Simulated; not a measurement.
The reference is Mg₃Sb₂ (space group P-3m1, No. 164; a = 4.5669 Å, c = 7.2470 Å).

The change: a hydrostatic pressure of 9 GPa.

Levels (PAW): r2SCAN (500 eV, scalar-relativistic without spin-orbit coupling); HSE06 (420 eV, no spin-orbit coupling).

The geometry is relaxed with r2SCAN.

| Property | Value |
|---|---|
| r2SCAN lowest conduction level above the VBM at special points | K 0.34 eV; M 0.64 eV; L 1.07 eV; Γ 1.92 eV |

### Question
How does going to HSE06 change the lowest conduction level above the VBM at special points?

### Answer
The lowest conduction level above the VBM at special points goes from K 0.34 eV; M 0.64 eV; L 1.07 eV; Γ 1.92 eV to K 0.42 eV; M 0.69 eV; L 1.12 eV; Γ 1.97 eV.

Single points use the geometry relaxed with r2SCAN. Their cutoffs differ, which shifts pressures a little. The hybrid gap comes from the SCF mesh plus the semilocal run's edge points and a few special points and is an upper bound. The levels and masses belong to the bands next to the band gap. Load acts through the strain it causes; cell and atoms are relaxed under it. No phonon test of stability was made. No other phases were tried under pressure.
